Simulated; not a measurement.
A run: FeBiO3 with a change (uniaxial strain ε_zz = +4.97 %); PBEsol/PAW, no spin-orbit coupling.

Input:

Input:
```yaml
crystal:
  lattice:
    - [2.7273433894, 1.57463244, 4.6808155844]
    - [-2.7273433894, 1.57463244, 4.6808155844]
    - [0, -3.14926488, 4.6808155844]
  atoms:
    - { symbol: Bi, position: [0.7149535589, 0.7149535589, 0.7149535589], spin: 0 }
    - { symbol: Bi, position: [0.2149535589, 0.2149535589, 0.2149535589], spin: 0 }
    - { symbol: Fe, position: [0.9899096403, 0.9899096403, 0.9899096403], spin: 2.9 }
    - { symbol: Fe, position: [0.4899096403, 0.4899096403, 0.4899096403], spin: 2.9 }
    - { symbol: O, position: [0.6819275721, 0.8029611589, 0.2599580699], spin: 0 }
    - { symbol: O, position: [0.8029611589, 0.2599580699, 0.6819275721], spin: 0 }
    - { symbol: O, position: [0.2599580699, 0.6819275721, 0.8029611589], spin: 0 }
    - { symbol: O, position: [0.7599580699, 0.3029611589, 0.1819275721], spin: 0 }
    - { symbol: O, position: [0.3029611589, 0.1819275721, 0.7599580699], spin: 0 }
    - { symbol: O, position: [0.1819275721, 0.7599580699, 0.3029611589], spin: 0 }
basis: { ecutwfc: 420, ecutrho_ratio: 4, xc_grid: 2, fft_grid_basis: typed }
kpoints: { mp_grid: { grid: [11, 11, 11] } }
hamiltonian:
  xc: pbesol
  dispersion: none
  pseudopotentials: { kind: paw }
magnetization: { spin_polarized: true }
scf: { occupations: { method: fermi_dirac, width: 0.05 } }
relax: { f_tol: 0.005, max_steps: 50 }
output: { forces: true, stress: true }
checkpoint: { write: state.ck, write_every: 1000 }
```

Output (explanatory and most iteration lines left out):

```
Relaxation: its limit of steps is 50 (relax.max_steps)
Pseudopotential: Bi, paw, valence charge 15
Pseudopotential: Fe, paw, valence charge 16
Pseudopotential: O, paw, valence charge 6
Crystal: 10 atoms, lattice volume = 120.612 Å³
Basis set: ecut = 420 eV, 2355 PW (Γ), exchange–correlation on 80×80×80 points (8 copies of the dense FFT grid, shifted against one another)
Bands: 63, of which v1, the nominal top of the filled ones, is band 49 counted from 1 (48 counted from 0)
Symmetry: 6 space group operations
Space group: R3c (ITA 161), of the structure as read, at distance tolerance 4.9e-5 Å
k-points: 146 of 1331 (time reversal used)
Functional: x = pbesol(κ = 0.804, μ = 0.12345679012345678), c = pbesol(β = 0.046)
SCF iter   1: F=—  HF=-36743.106216 eV  |F-HF|=—  |Δ(HF+E_count)|=         —  Δρ=6.09e-2 (↑6.09e-2 ↓3.59e-2)  dr2=9.62e0  dr2_m=5.24e-1  M=6.452 μB ∫|m|=6.485 μB  β_m=0.30  ethr=3.10e-3  ⟨swp⟩=6.1  Hψ=65096  notcnv=0  defer=77
spin=Collinear: Kerker preconditioning applied to the charge; magnetization (m = ρ↑ − ρ↓) channel mixes plain (no charge-response kernel on spin).
SCF iter   2: F=—  HF=-36743.626546 eV  |F-HF|=—  |Δ(HF+E_count)|=   5.20e-1  Δρ=3.18e-2 (↑3.18e-2 ↓2.23e-2)  dr2=3.15e0  dr2_m=2.44e-1  M=6.478 μB ∫|m|=6.509 μB  β_m=0.43  ethr=3.10e-3  ⟨swp⟩=2.9  Hψ=35077  notcnv=0  defer=909
SCF 1 converged in 13 iterations: F = -36743.490313 eV  dr2 = 1.51e-7
relax step   1: F+E_penalty+E_count = -36743.49031271 eV  Δ(F+E_penalty+E_count) = +0.000e0 eV  max|allowed force component| = 6.219e-1 eV/Å  Δτ_max = 0.0000 Å  (13 SCF iters, dr2 threshold 6.25e-7 eV, accepted)
Crystal: 10 atoms, lattice volume = 120.612 Å³
SCF iter   1: F=—  HF=-36743.563479 eV  |F-HF|=—  |Δ(HF+E_count)|=         —  Δρ=4.60e-3 (↑4.37e-3 ↓4.60e-3)  dr2=3.49e-2  dr2_m=7.04e-3  M=7.175 μB ∫|m|=7.197 μB  β_m=0.65  ethr=3.59e-5  ⟨swp⟩=1.6  Hψ=63407  notcnv=0  defer=948
spin=Collinear: Kerker preconditioning applied to the charge; magnetization (m = ρ↑ − ρ↓) channel mixes plain (no charge-response kernel on spin).
SCF iter   2: F=—  HF=-36743.560038 eV  |F-HF|=—  |Δ(HF+E_count)|=   3.44e-3  Δρ=1.78e-3 (↑1.72e-3 ↓1.78e-3)  dr2=5.51e-3  dr2_m=1.15e-3  M=7.181 μB ∫|m|=7.203 μB  β_m=0.65  ethr=3.56e-5  ⟨swp⟩=2.0  Hψ=33469  notcnv=0  defer=953
SCF 2 converged in 6 iterations: F = -36743.560035 eV  dr2 = 8.75e-6
relax step   2: F+E_penalty+E_count = -36743.56003451 eV  Δ(F+E_penalty+E_count) = -6.972e-2 eV  max|allowed force component| = 2.085e-1 eV/Å  Δτ_max = 0.0830 Å  (6 SCF iters, dr2 threshold 2.42e-5 eV, accepted)
Crystal: 10 atoms, lattice volume = 120.612 Å³
SCF iter   1: F=—  HF=-36743.572102 eV  |F-HF|=—  |Δ(HF+E_count)|=         —  Δρ=1.03e-3 (↑9.69e-4 ↓1.03e-3)  dr2=1.01e-3  dr2_m=3.79e-4  M=7.171 μB ∫|m|=7.194 μB  β_m=0.65  ethr=1.84e-5  ⟨swp⟩=2.7  Hψ=36171  notcnv=0  defer=953
spin=Collinear: Kerker preconditioning applied to the charge; magnetization (m = ρ↑ − ρ↓) channel mixes plain (no charge-response kernel on spin).
SCF iter   2: F=—  HF=-36743.572257 eV  |F-HF|=—  |Δ(HF+E_count)|=   1.55e-4  Δρ=3.93e-4 (↑3.93e-4 ↓3.85e-4)  dr2=1.86e-4  dr2_m=6.08e-5  M=7.171 μB ∫|m|=7.194 μB  β_m=0.65  ethr=1.03e-6  ⟨swp⟩=2.5  Hψ=30234  notcnv=0  defer=953
SCF 3 converged in 5 iterations: F = -36743.572300 eV  dr2 = 2.47e-6
relax step   3: F+E_penalty+E_count = -36743.57230007 eV  Δ(F+E_penalty+E_count) = -1.227e-2 eV  max|allowed force component| = 1.458e-1 eV/Å  Δτ_max = 0.0121 Å  (5 SCF iters, dr2 threshold 2.72e-6 eV, accepted)
Crystal: 10 atoms, lattice volume = 120.612 Å³
SCF iter   1: F=—  HF=-36743.578506 eV  |F-HF|=—  |Δ(HF+E_count)|=         —  Δρ=1.35e-3 (↑1.35e-3 ↓1.35e-3)  dr2=1.92e-3  dr2_m=5.85e-4  M=7.142 μB ∫|m|=7.166 μB  β_m=0.65  ethr=2.02e-5  ⟨swp⟩=4.0  Hψ=40220  notcnv=0  defer=953
spin=Collinear: Kerker preconditioning applied to the charge; magnetization (m = ρ↑ − ρ↓) channel mixes plain (no charge-response kernel on spin).
SCF iter   2: F=—  HF=-36743.578643 eV  |F-HF|=—  |Δ(HF+E_count)|=   1.37e-4  Δρ=5.39e-4 (↑5.20e-4 ↓5.39e-4)  dr2=3.69e-4  dr2_m=1.05e-4  M=7.140 μB ∫|m|=7.164 μB  β_m=0.65  ethr=1.96e-6  ⟨swp⟩=2.2  Hψ=30366  notcnv=0  defer=953
SCF 4 converged in 7 iterations: F = -36743.578754 eV  dr2 = 2.15e-6
relax step   4: F+E_penalty+E_count = -36743.57875375 eV  Δ(F+E_penalty+E_count) = -6.454e-3 eV  max|allowed force component| = 7.840e-2 eV/Å  Δτ_max = 0.0173 Å  (7 SCF iters, dr2 threshold 2.39e-6 eV, accepted)
Crystal: 10 atoms, lattice volume = 120.612 Å³
[...]
Magnetization: 7.0724 μB (52.5362 up, 45.4638 down)
Absolute magnetization: 7.1003 μB (∫|ρ↑−ρ↓|, with the PAW one-centre terms)
Free energy (F): -36743.581201 eV
Internal energy: -36743.532682 eV  (E = F + TS)
E sigma→0 (E₀):  -36743.556941 eV
Entropy (-TS):   -0.048520 eV (-4.852 meV/atom)
Fermi energy:    12.695577 eV
--- Forces (eV/Å), atoms counted from 1 ---
  atom   1  Bi     0.00000000     0.00000000    -0.00071263
  atom   2  Bi    -0.00000000     0.00000000    -0.00071263
  atom   3  Fe     0.00000000     0.00000000    -0.00007852
  atom   4  Fe     0.00000000    -0.00000000    -0.00007852
  atom   5  O     -0.00041573    -0.00052080     0.00026290
  atom   6  O     -0.00024316     0.00062044     0.00026290
  atom   7  O      0.00065889    -0.00009963     0.00026290
  atom   8  O      0.00024316     0.00062044     0.00026290
  atom   9  O      0.00041573    -0.00052080     0.00026290
  atom  10  O     -0.00065889    -0.00009963     0.00026290
--- Stress (GPa, compression-positive) ---
       -2.006070       0.000000      -0.000000
        0.000000      -2.006070       0.000000
       -0.000000       0.000000      -5.666946
  P = ⅓ Tr σ = -3.2264 GPa (-32.264 kbar)
--- Relaxed structure (7 steps of the walk, 7 accepted, 0 SCFs on fresh bases) ---
  atoms:
    - { symbol: Bi, position: [0.7072476133955691, 0.7072476133955691, 0.7072476133955691] }
    - { symbol: Bi, position: [0.20724761339556905, 0.20724761339556905, 0.20724761339556905] }
    - { symbol: Fe, position: [0.9911920653036821, 0.9911920653036821, 0.9911920653036821] }
    - { symbol: Fe, position: [0.49119206530368237, 0.49119206530368237, 0.49119206530368237] }
    - { symbol: O, position: [0.6871330849586132, 0.8022257098969895, 0.2619115265451454] }
    - { symbol: O, position: [0.8022257098969896, 0.2619115265451455, 0.6871330849586134] }
    - { symbol: O, position: [0.2619115265451454, 0.6871330849586132, 0.8022257098969894] }
    - { symbol: O, position: [0.7619115265451453, 0.30222570989698944, 0.18713308495861328] }
    - { symbol: O, position: [0.3022257098969896, 0.18713308495861328, 0.7619115265451454] }
    - { symbol: O, position: [0.18713308495861322, 0.7619115265451455, 0.30222570989698955] }
```

Relaxations keep the symmetry of their start, so a distortion to a lower symmetry or another phase is not found. So far from ambient conditions the real material may have changed phase. No Hubbard U is applied, and only ferromagnetic order was run. It ends as a metal with about 2.9 μB on each Fe, whereas real BiFeO3 is an antiferromagnetic insulator with high-spin Fe³⁺. The stress and relaxed positions belong to the ferromagnetic metal, not to the real ground state.
